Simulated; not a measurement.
Consider SrIr$_{2}$ in the cubic Laves (MgCu2 type) structure (space group Fd-3m, No. 227; a = 7.640 Å).

Levels (PAW): PBEsol (420 eV, no spin-orbit coupling); PBEsol+SOC (420 eV, noncollinear with spin-orbit coupling).

The geometry is relaxed with PBEsol.

PBEsol pressure: 0.0 GPa

Q: Predict the pressure from PBEsol+SOC.

A: The pressure goes from zero to 0.6 GPa.

Single points use the geometry relaxed with PBEsol. The spin-orbit shifts are approximate. Stability against distortions was not tested. The runs without spin-orbit coupling are not spin-polarised.
